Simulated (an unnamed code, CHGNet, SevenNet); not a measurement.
Lattice parameter c of GaSb (model structure, started from the WC type, P-6m2, No. 187, 2 atoms in the cell) at several levels of theory

No measured value is used here.

| level (code) | value (Å) |
|---|---|
| CHGNet 0.3.0 | 3.802 |
| CHGNet-r²SCAN | 3.634 |
| SevenNet-0 | 3.686 |
| LDA (unnamed code) | 3.605 |
| PBE (unnamed code) | 3.546 |
| PBEsol (unnamed code) | 3.637 |
| PBE-D3(BJ) (unnamed code) | 3.653 |
| r²SCAN (unnamed code) | 3.532 |
| r²SCAN+rVV10 (unnamed code) | 3.551 |

Cutoffs differ between the levels. The unnamed code's density-functional and Hartree–Fock values are scalar-relativistic unless marked +SOC, with PAW data made under PBE.

Machine-learned potentials (CHGNet 0.3.0, CHGNet-r²SCAN, SevenNet-0) are trained on DFT data: a solid inside that data is no test of them.

A model structure was made by putting elements into a prototype or built by hand; it is no filed structure, need not be a known phase, and can be a saddle point held by its symmetry.

The unnamed code is a first-principles code.
